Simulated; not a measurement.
This concerns the energy of the planar defects of cell A: its excess over the perfect crystal divided by two times its cross-section, so a mean of the two. Reaction: 44 Ru (hcp) → cell A.

Cell A: a periodic cell of Ru (hcp, P6₃/mmc) with two planar defects parallel to (2 -1 -1 1), composition Ru44, 21.2 Å² in cross-section and 28.6 Å long, its in-plane vectors held at the host's; spin state with PBE: run without spin, k-point mesh 9×8×2.
```
Ru
1.0
    4.71429     0.00000     0.00001
    2.35714     4.50437    -0.00010
    0.00008    -0.00072    28.63453
Ru
44
Cartesian
  5.37937   3.86292  -0.00634
  1.60923   1.44232   0.67308
  3.10926   3.46521   1.26204
  3.96908   1.01379   1.91427
  5.48391   3.07389   2.57353
  1.57082   0.60250   3.21185
  3.14232   2.64454   3.86113
  3.92935   0.18612   4.51724
  5.49967   2.23204   5.16751
  3.92999   4.27773   5.81283
  3.14285   1.82010   6.45828
  6.28576   3.86809   7.10800
  0.78433   1.41046   7.75344
  3.92894   3.45615   8.39878
  3.14212   0.99770   9.04915
  6.28629   3.04365   9.70515
  0.78636   0.58132  10.35453
  3.94471   2.61430  10.99276
  3.10239   0.17003  11.65212
  1.60507   2.22298  12.30424
  3.10509   4.24587  12.89320
  4.04924   1.82527  13.57263
  4.20043   1.61031  27.89018
  2.78795   3.69444  27.21037
  1.93075   1.21298  26.62141
  5.14771   3.26576  25.96939
  4.30527   0.82156  25.31007
  2.74943   2.85453  24.67173
  1.96378   0.39214  24.02251
  5.10794   2.43806  23.36640
  6.67828   4.48394  22.71603
  2.75145   2.02522  22.07067
  4.32145   4.07194  21.42524
  5.10724   1.61553  20.77558
  1.96295   3.66225  20.13013
  2.75041   1.20354  19.48479
  4.32075   3.24941  18.83442
  5.10777   0.79096  18.17842
  1.96497   2.83295  17.52907
  2.76628   0.36154  16.89085
  4.28098   2.42171  16.23143
  2.78366   4.47450  15.57940
  1.92645   1.99304  14.99044
  5.22826   4.07716  14.31064
```

Reference: Ru (hcp, P6₃/mmc), 2 atoms in the cell, the relaxed perfect crystal repeated, atoms not moved again; spin state with PBE: run without spin, k-point mesh 9×8×27 on the run's own vectors.

All numbers come from an electronic-structure code, plane waves with PAW, its PAW set soft_1, cutoff 420 eV, 500 eV for r2SCAN. The structures are at rest with PBE, within the held lattices; other levels are single points on them. Neutral cells; Fermi-Dirac smearing of at most 0.10 eV in the solids, energies taken to zero width. The lattices are those relaxed with PBE, so at other levels the solids can be strained, which adds to the spread. Larger cells are relaxed from a start prepared with the learned potential CHGNet, on a coarser mesh till forces fall under 0.03 eV/Å, which some starts already meet. A dispersion term (D3(BJ), or D4 for r2SCAN) was computed beside these levels and is taken off wherever the name lacks it. Space groups of crystals are read within 0.01 Å. Nuclei at rest; no vibrational terms. Cells are local rest points, mostly with their start's symmetry. No correction for cell size. The meshes may leave some tens of mJ/m² unsettled. Cell A has symmetry P2₁/c within 0.02 Å and got no random move, so less symmetric positions, which may lie lower, weren't tried. Values are rounded to 10 mJ/m².

Q: Give the value at the level r2SCAN.

A: 960 mJ/m², for 44 Ru (hcp) → cell A.

Q: What do the other levels give, and how wide is the spread?

A: 
```csv
Method,value (mJ/m²),less r2SCAN
PBE,930,-30
```

The levels shown span only 30 mJ/m², too little to tell them apart.
